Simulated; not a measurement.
Consider this model of amorphous Si32O66 on silicon (110). Atoms 1 to 72 are the crystal's; the lateral cell is the crystal's, and c was relaxed.

```xyz
170
Lattice="10.9400 0.0000 0.0000 0.0000 11.6036 0.0000 0.0000 0.0000 23.7614" Properties=species:S:1:pos:R:3 pbc="T T T"
Si     2.5726    11.4885     0.1474
Si     1.1136     1.6833     0.6097
Si     3.2833     4.1914     0.0111
Si     1.2378     5.4392     0.0767
Si     2.4637     7.5383    23.6918
Si     1.0131     9.6549    23.6503
Si     8.3893    11.5593     0.2653
Si     6.7823     1.7644     0.1399
Si     8.0907     3.7162     0.1244
Si     6.7953     5.7095     0.2913
Si     8.2128     7.5622     0.3226
Si     7.0351     9.6010     0.2981
Si     3.9904    11.5292     2.0725
Si    10.7546     1.9036     2.4735
Si     4.1261     3.7971     2.1653
Si    10.8921     5.6250     2.0931
Si     3.9156     7.6738     1.9721
Si    10.9394     9.6007     2.0706
Si     9.5272    11.5122     2.2834
Si     5.4419     1.8189     2.1121
Si     9.3886     3.7949     2.1503
Si     5.3779     5.7774     2.1794
Si     9.6382     7.6198     2.1355
Si     5.3633     9.5915     2.0037
Si     2.6456    11.5665     4.0307
Si     1.3272     1.9088     4.2245
Si     2.6973     3.8142     4.0721
Si     1.3355     5.7294     4.0281
Si     2.6669     7.6900     4.0098
Si     1.3168     9.6213     4.0146
Si     8.0672    11.5373     4.1194
Si     6.7329     1.8930     4.1027
Si     8.0585     3.8548     4.0899
Si     6.7362     5.8116     4.1109
Si     8.1431     7.7055     3.9893
Si     6.7052     9.6029     3.9847
Si     3.9835     0.0368     5.9704
Si    10.8177     1.9290     6.0785
Si     3.9859     3.8644     6.0552
Si    10.8923     5.7913     5.9843
Si     4.0005     7.7430     6.0009
Si    10.8723     9.6533     5.9433
Si     9.4987    11.5771     6.0004
Si     5.3628     1.9359     6.0419
Si     9.4761     3.8879     6.0084
Si     5.3347     5.8122     6.0294
Si     9.5159     7.7108     5.8953
Si     5.3293     9.6982     5.9176
Si     2.7022     0.0650     7.9549
Si     1.1605     1.9279     8.0375
Si     2.5587     3.8539     7.9861
Si     1.2784     5.8687     7.9984
Si     2.6917     7.7807     7.9931
Si     1.3809     9.7335     7.8136
Si     8.1697     0.0266     7.9320
Si     6.7647     1.9211     7.9577
Si     8.0264     3.9098     7.8883
Si     6.6287     5.8387     7.9847
Si     8.0228     7.7697     7.7016
Si     6.7435     9.7241     7.7808
Si     4.0363    11.5683     9.9018
Si    10.7773     2.1347    10.0712
Si     3.9573     3.7164     9.8986
Si    10.5676     6.0841     9.7314
Si     4.0259     7.8958    10.0212
Si     0.0342     9.8679     9.7040
Si     9.4651     0.0440     9.9606
Si     5.3814     1.8516     9.8791
Si     9.2704     4.1560     9.8621
Si     5.2019     5.7848     9.9762
Si     9.4086     8.0977     9.5348
Si     5.5228     9.7421     9.7913
Si     6.7714     8.0194    13.6196
Si     4.1364     5.2340    19.1731
Si     4.0833     2.6040    17.3196
Si     0.4808     1.2051    15.2679
Si     7.6625    11.2494    16.8181
Si     5.6662     1.0724    15.2379
Si     2.4251     3.1404    11.6688
Si     3.0347    10.9326    14.5006
Si     0.2122     1.2557    20.1436
Si     1.3172     7.2461    14.3880
Si     9.4739     1.0318    17.5297
Si    10.2725     3.6002    16.3259
Si     8.5258     6.9959    21.0388
Si     3.3361     1.2396    19.1830
Si     0.4459     5.1858    12.4432
Si    10.7473     6.7023    16.9990
Si     2.0152     9.2327    12.1558
Si     8.0888     8.2339    16.3936
Si     5.3300     7.6777    17.8982
Si    10.6057     3.4986    22.1242
Si     1.5120     6.7589    19.6525
Si     3.9565     8.0957    15.2007
Si     6.6692     2.6258    12.6988
Si     7.3448     9.6616    21.1125
Si     7.4370     9.7071    11.2303
Si     3.5108     3.7548    14.4153
Si     5.4114    10.4932    18.9232
Si     4.1655     1.6406    22.1198
Si     9.6351     2.8612    13.5996
Si     4.3672     5.7170    22.2877
Si    10.0218    10.8432    22.3423
Si     6.7932     5.4156    11.6696
O      0.6806     2.7175    15.9307
O      4.0590     1.8946    20.5216
O      8.3389     8.3928    10.7913
O      9.0833     5.8129    20.2498
O      4.4468     3.9263    18.2430
O      5.4188     1.8524    16.6772
O      4.9168     8.9501    18.8290
O      9.2511     7.2924    16.9739
O      8.9039    10.1633    21.3095
O     10.3731     3.9137    12.5869
O      1.1206     8.4393    13.2925
O      8.4317     9.8241    16.5624
O      9.0251     3.6390    22.4953
O      2.9084     2.6815    13.2001
O      1.7853     0.2764    14.9918
O      4.2726     7.5284    16.6810
O      3.2069     9.5502    15.3745
O     10.0541     0.7751    19.0418
O      4.4164     0.1408    14.7725
O      2.6165     5.7587    18.8692
O      5.8532     2.1327    14.0196
O      0.6482     7.5020    15.8438
O     10.5622     1.5278    13.8933
O      6.2706     4.2059    12.6514
O      5.2768     8.1602    14.2594
O      0.9570     9.8379    11.0902
O      8.9602     7.3783    22.5612
O      1.1540     2.1993    11.1411
O      3.2474     2.7690    22.8852
O      3.5643     7.1776    22.4512
O      6.4835    10.6436    20.1556
O      4.2563     5.0269    20.8041
O      9.3380     3.6906    14.9777
O      7.5218     8.1463    20.4672
O      8.3658    11.0795    11.1237
O      5.9751     5.9591    22.5913
O      8.1687     4.7934    10.9913
O      6.2681    10.9458    17.6284
O      7.0373     9.4062    12.7934
O      2.9242     7.0321    14.5315
O      6.4635     9.5988    22.4828
O      0.0237     0.2282    21.4161
O      0.3092     2.4088    23.1731
O      6.2494     1.8745    11.3194
O      7.8528     7.8827    14.8251
O      6.7999     7.8814    17.2954
O     10.6983     5.0694    16.8463
O      5.7323     1.6947    22.5914
O     10.9281     6.3014    11.3622
O      1.7183     1.1257    19.5073
O      8.2670     2.3653    12.8962
O      3.4699     0.2022    22.5331
O     10.8770     2.8073    20.6620
O      4.0419    11.3607    19.0550
O      0.4684     7.0892    18.4322
O      3.0707     8.2311    11.3723
O      3.3060     2.9870    15.9153
O      7.0777     0.2574    15.3999
O      6.9492     6.7133    12.6594
O      9.4118     2.6850    17.3902
O      5.2649     6.3441    18.8075
O      2.8044    10.4528    12.9449
O      0.4317     4.9220    22.4441
O      1.8745     4.6767    11.8769
O      0.6103     5.8655    13.8965
O     10.5154     0.4217    16.3912
```

All values below come from PBE, scalar-relativistic without spin-orbit coupling (plane waves to 420 eV, PAW).

The film was packed at random, melted and quenched by ab initio MD while the crystal's atoms were held, annealed with the faces free, and all was then relaxed with DFT. The hot cell started wider than the set density and was brought back towards it in steps. It is a model cell: composition and starting density were chosen by hand. No dispersion term was used.

Cut-offs for bonds: Si-Si 2.60 Å, Si-O 1.90 Å, O-O 1.58 Å. Two cations that share two anions don't count as bonded, nor two that share one unless they lie closer than Si-Si 2.38 Å.

Q: Which bonds join crystal and film, and how many per nm² of interface (two interfaces a cell)?

A: Si-O: 18 (7.1 per nm²), Si-Si: 5 (2.0 per nm²).

Q: Give the coordination and bond lengths of the film's atoms.

A: 
- Mean coordination of Si by anions: 3.53 (3 with 2, 9 with 3, 20 with 4); 9 close contacts or bonds to cations besides
- Mean coordination of O: 1.98 (1 with 1, 65 with 2)
- Mean Si-O bond: 1.639 Å (spread 0.021 Å)
- Mean Si-Si bond: 2.404 Å (spread 0.028 Å)
- Bond angle at Si: mean 109.5°, spread 5.5°
- Bond angle at O: mean 141.7°, spread 13.3°

Q: How many Si atoms have 0, 1, 2, 3 and 4 or more oxygen neighbours?

A: 0: 54, 1: 18, 2: 3, 3: 9, 4: 20.
